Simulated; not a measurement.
## Ga2Se3: pressure series

Take Ga$_{2}$Se$_{3}$ (space group Cc, No. 9; a = 6.6495 Å, b = 11.6492 Å, c = 6.6374 Å, α = γ = 90.00°, β = 108.84°) as the base.

Cell and atoms are relaxed at each pressure.

Calculations: DFT with PBEsol, PAW potentials and a 420 eV plane-wave cutoff, no SOC.

Computed cases, in order: pressure −1 GPa; 0 GPa (base); pressure 0.3 GPa; pressure 0.7 GPa; pressure 1.5 GPa; pressure 3 GPa; pressure 5 GPa; pressure 7.5 GPa; pressure 10 GPa.

Between which two neighbouring cases does the gap turn between direct and indirect?

Between pressure 5 GPa (1.19 eV, direct at Γ) and pressure 7.5 GPa (1.18 eV, indirect, Γ → L₂). The whole series: pressure −1 GPa: 1.06 eV, direct at Γ; 0 GPa (base): 1.08 eV, direct at Γ; pressure 0.3 GPa: 1.08 eV, direct at Γ; pressure 0.7 GPa: 1.09 eV, direct at Γ; pressure 1.5 GPa: 1.11 eV, direct at Γ; pressure 3 GPa: 1.14 eV, direct at Γ; pressure 5 GPa: 1.19 eV, direct at Γ; pressure 7.5 GPa: 1.18 eV, indirect, Γ → L₂; pressure 10 GPa: 1.05 eV, indirect, Γ → L₂.

Load acts through the strain it causes; cell and atoms are relaxed under it. No phonon test of stability was made. No other phases were tried under pressure.
